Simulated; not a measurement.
Cu3Au, response to strain

Base system: Cu₃Au in the Cu3Au type structure (space group Pm-3m, No. 221; a = 3.7346 Å; relaxed with 0.1 eV smearing). Axes: x, y, z lie along the cube axes.

Strains are applied to the cell and any free atomic positions relax; under biaxial strain the out-of-plane vector relaxes too; under stress the whole cell relaxes.

Computed with DFT with r2SCAN, PAW potentials and a 500 eV plane-wave cutoff, no spin-orbit coupling.

Notes on the quantities. pressure: mean of the normal stresses, compression positive; energy relative to the base: free energy F.

| change | pressure | shortest interatomic distance | energy relative to the base | space group |
|---|---|---|---|---|
| base | 0.0 GPa | 2.641 Å | 0 meV/atom | Pm-3m (No. 221) |
| biaxial strain −0.22 %, plane normal [001], relaxed out of plane | 0.2 GPa | 2.635 Å | +0.1 meV/atom | P4/mmm (No. 123) |
| biaxial strain +1.60 %, plane normal [001], relaxed out of plane | -1.4 GPa | [?] | +2.8 meV/atom | P4/mmm (No. 123) |
| isotropic strain −2.72 % | 16.6 GPa | 2.569 Å | +49 meV/atom | Pm-3m (No. 221) |
| isotropic strain +0.71 % | -3.2 GPa | 2.660 Å | +2.9 meV/atom | Pm-3m (No. 221) |
| isotropic strain +0.98 % | -4.4 GPa | 2.667 Å | +5.4 meV/atom | Pm-3m (No. 221) |
| isotropic strain +2.41 % | -9.5 GPa | 2.704 Å | +31 meV/atom | Pm-3m (No. 221) |
| uniaxial strain ε_xx = −1.26 % | 2.1 GPa | 2.624 Å | +1.3 meV/atom | P4/mmm (No. 123) |
| uniaxial strain ε_zz = +0.97 % | -1.5 GPa | 2.641 Å | +0.8 meV/atom | P4/mmm (No. 123) |
| uniaxial stress, 5 GPa compression along z | – | [?] | +31 meV/atom | P4/mmm (No. 123) |

Problem. What belongs in the blanks?

Solution. 
- biaxial strain +1.60 %, plane normal [001], relaxed out of plane, shortest interatomic distance: 2.633 Å
- uniaxial stress, 5 GPa compression along z, shortest interatomic distance: 2.582 Å

Beyond what the load breaks, stability against distortions was not tested. The final runs are not spin-polarised.
